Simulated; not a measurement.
(MgS)7/(ZnSe)7 zinc blende (110) superlattice on GaAs (MgS held in this type, which need not be the stable form) (the substrate's cell is 0.1 % off cubic on its mesh, so the two in-plane strains differ)

A (110) superlattice of 7 layers of MgS and 7 of ZnSe (both in the zinc blende type), in-plane lattice that of GaAs; the cell holds Mg7S7Zn7Se7 (MgS held in this type, which need not be the stable form); the substrate's cell, relaxed on its own mesh, departs from cubic by 0.1 %. Offsets are the edge of ZnSe less that of MgS.

Values marked by level come from PBE (plane waves to 420 eV, PAW); r2SCAN (plane waves to 500 eV, PAW); HSE06 (plane waves to 420 eV, PAW). Geometries and values that name no level are of the first. Spin–orbit coupling is left out; PBE gaps are too small against experiment. Its k-point mesh 6×4×1, Fermi–Dirac width 0.01 eV. HSE06 ran on meshes of its own (5×4×5); its edges and gaps are taken over the mesh and over extra points off it, mostly where PBE has its edges.

* **period**: 28.16 Å
* **in-plane lattice vector**: 4.064 Å
* **strain of bulk MgS held on this lattice, in plane and along the normal**: +0.87 and +0.77 %, then -0.69 %
* **PBE gap of the superlattice over the mesh and listed points off it**: 1.52 eV
* **r2SCAN gap of the superlattice over the mesh and listed points off it**: 2.08 eV
* **valence offset, ZnSe less MgS (PBE)**: +1.25 eV
* **valence offset, ZnSe less MgS (HSE06 edges on the PBE line-up)**: +1.34 eV

```
CELL_PARAMETERS angstrom
      4.06417     0.00000     0.00000
      0.00000     5.74176     0.00000
      0.00000     0.00000    28.16208
ATOMIC_POSITIONS crystal
  Mg 0.00000 0.01500 0.00057
  S  0.50000 0.26002 0.99975
  Mg 0.50000 0.51688 0.07052
  S  0.00000 0.76297 0.07146
  Mg 0.00000 0.01674 0.14218
  S  0.50000 0.26406 0.14177
  Mg 0.50000 0.51625 0.21301
  S  0.00000 0.76349 0.21301
  Mg 0.00000 0.01674 0.28383
  S  0.50000 0.26406 0.28424
  Mg 0.50000 0.51688 0.35549
  S  0.00000 0.76297 0.35456
  Mg 0.00000 0.01500 0.42544
  S  0.50000 0.26002 0.42626
  Zn 0.50000 0.48617 0.49671
  Se 0.00000 0.73588 0.49797
  Zn 0.00000 0.98531 0.56969
  Se 0.50000 0.23552 0.56884
  Zn 0.50000 0.48572 0.64094
  Se 0.00000 0.73500 0.64135
  Zn 0.00000 0.98620 0.71301
  Se 0.50000 0.23554 0.71301
  Zn 0.50000 0.48572 0.78508
  Se 0.00000 0.73500 0.78467
  Zn 0.00000 0.98531 0.85632
  Se 0.50000 0.23552 0.85718
  Zn 0.50000 0.48617 0.92930
  Se 0.00000 0.73588 0.92804
```
